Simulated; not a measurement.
# NiS2 (space group Pa-3, No. 205; non-magnetic)

```yaml
crystal:
  lattice:
    - [5.51876, 0.00000, 0.00000]
    - [0.00000, 5.51876, 0.00000]
    - [0.00000, 0.00000, 5.51876]
  atoms:
    - { symbol: Ni, position: [0.50000, 0.50000, 0.00000] }
    - { symbol: Ni, position: [0.50000, 0.00000, 0.50000] }
    - { symbol: Ni, position: [0.00000, 0.00000, 0.00000] }
    - { symbol: Ni, position: [0.00000, 0.50000, 0.50000] }
    - { symbol: S, position: [0.60960, 0.60960, 0.60960] }
    - { symbol: S, position: [0.39040, 0.39040, 0.39040] }
    - { symbol: S, position: [0.39040, 0.10960, 0.89040] }
    - { symbol: S, position: [0.60960, 0.89040, 0.10960] }
    - { symbol: S, position: [0.89040, 0.10960, 0.60960] }
    - { symbol: S, position: [0.10960, 0.89040, 0.39040] }
    - { symbol: S, position: [0.10960, 0.60960, 0.89040] }
    - { symbol: S, position: [0.89040, 0.39040, 0.10960] }
```

Level of theory: Kohn–Sham DFT with the PBEsol functional, run with PAW and 420 eV plane waves, without spin-orbit coupling. Γ-centred 7×7×7 mesh, Fermi–Dirac width 0.05 eV.

| Property | Value |
|---|---|
| Volume per atom | 14.01 Å³ |
| Density | 4.85 g/cm³ |
| Band gap | zero |
| Total energy | -2525.290 eV/atom (σ→0; compares only within this code and set-up) |

No phonon test of stability was made. The relaxation started from parallel Ni moments, which vanished; antiferromagnetic order was not tried. Real NiS2 is an antiferromagnetic Mott insulator at low temperature, so the zero gap belongs to the non-magnetic state computed here, not to the real material. The base started in Pbca and relaxed to Pa-3 at this level. All final runs are without spin polarisation.
